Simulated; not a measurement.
A self-consistent single point of Se (P3_121, 3 atoms in the cell) with the unnamed code.

Level of theory: PBE with spin-orbit coupling, PAW files (plane waves; the unnamed code).

```xyz
3
Lattice="4.5472 0.0000 0.0000 -2.2736 3.9380 0.0000 0.0000 0.0000 5.0256" Properties=species:S:1:pos:R:3 pbc="T T T"
Se     0.9908     0.0000     1.6752
Se    -0.4954     0.8580     3.3504
Se     1.7782     3.0799     0.0000
```

Reference input (self-consistent single point, DFT, PBE, plane waves, PAW files): kpoints.mp_grid.grid = 7 7 6; hamiltonian.xc = pbe; hamiltonian.pseudopotentials = {kind: paw} (the program's default PAW files); scf.occupations.method = fixed. This run's input differs from it in these lines:

Unnamed-code input:
```diff
@@ -14,3 +14,6 @@
   xc: pbe
-  pseudopotentials: { paw: { folder: ./paw }, kind: paw }
+  pseudopotentials: { paw: { folder: ./paw }, kind: paw_fr }
+magnetization:
+  noncollinear: true
+  spin_orbit: true
 scf:
```

Log, with long lists cut:

```
SCF iter   1: F=—  HF=-16407.851649 eV  |F-HF|=—  |Δ(HF+E_count)|=         —  Δρ=2.72e-2  dr2=4.21e-1  dr2_m=0.00e0 (ungated)  ethr=3.10e-3  |M|=0.00e0 ∫|m|=0.00e0 μB  |m|>n=0.0e0 m-floor=0.0e0 τ_xc=0.0e0  β_m=0.30  ⟨swp⟩=5.2  Hψ=8533  notcnv=0  defer=170
all-band conjugate gradients solve this SCF's bands
preconditioner: auto → Resta (q_TF=auto, 2.457 Å⁻¹)
spin=Noncollinear: Resta preconditioning applied to the charge; magnetization (m_x, m_y, m_z) channels mix plain (no charge-response kernel on spin).
   [... lines left out ...]
SCF iter   7: F=—  HF=-16407.769117 eV  |F-HF|=—  |Δ(HF+E_count)|=   1.05e-5  Δρ=1.22e-5  dr2=1.25e-7  dr2_m=0.00e0 (ungated)  ethr=9.09e-9  |M|=0.00e0 ∫|m|=0.00e0 μB  |m|>n=0.0e0 m-floor=0.0e0 τ_xc=0.0e0  β_m=0.96  ⟨swp⟩=2.0  Hψ=2880  notcnv=0  defer=200
SCF iter   8: F=-16407.769117 eV  HF=-16407.769117 eV  |F-HF|=1.63e-8  |Δ(HF+E_count)|=   3.23e-7  Δρ=2.78e-6  dr2=5.42e-9  dr2_m=0.00e0 (ungated)  ethr=2.08e-10  |M|=0.00e0 ∫|m|=0.00e0 μB  |m|>n=0.0e0 m-floor=0.0e0 τ_xc=0.0e0  ⟨swp⟩=13.2  Hψ=13197  notcnv=0
SCF 1 converged in 8 iterations: F = -16407.769117 eV  dr2 = 5.42e-9
Magnetization: |M| = 0.0000 μB,  M = (+0.0000, +0.0000, +0.0000) μB
Absolute magnetization: 0.0000 μB (∫|m|)
  site 0: m = (+0.0000, +0.0000, +0.0000) μB, |m| = 0.0000 μB  (R = 0.99 Å)
  site 1: m = (+0.0000, +0.0000, +0.0000) μB, |m| = 0.0000 μB  (R = 0.99 Å)
  site 2: m = (+0.0000, +0.0000, +0.0000) μB, |m| = 0.0000 μB  (R = 0.99 Å)
Free energy (F): -16407.769117 eV
Internal energy: -16407.769117 eV  (E = F + TS)
E sigma→0 (E₀):  -16407.769117 eV
Fermi energy:    5.265270 eV
--- Forces (eV/Å), atoms counted from 1 ---
  atom   1  Se     0.01636106     0.00000000     0.00000000
  atom   2  Se    -0.00818053     0.01416910    -0.00000000
  atom   3  Se    -0.00818053    -0.01416910     0.00000000
--- Stress (GPa, compression-positive) ---
        0.042205       0.000000      -0.000000
        0.000000       0.042205       0.000000
       -0.000000       0.000000       0.275787
  P = ⅓ Tr σ = 0.1201 GPa (1.201 kbar)
  The stress holds the Pulay correction. Without it, at fixed plane waves, as pw.x and ABINIT print it: P = 0.1035 GPa
```

The run converged in 8 iterations. Against the reference run the pressure hardly changes (0.05 to 0.12 GPa), the largest force goes from 0.001 to 0.016 eV/Å and the gap on the mesh goes from 1.245 to 1.212 eV.

The starting cell comes from a database of computed structures (which also holds hypothetical and non-ambient phases and stackings), without a prior relaxation at this level. Its lattice was rescaled by a random factor within 2.5 % of one. The unnamed code's pressure includes its estimate of the finite-basis (Pulay) stress.

Cost on one core of a shared machine: roughly 40 s.
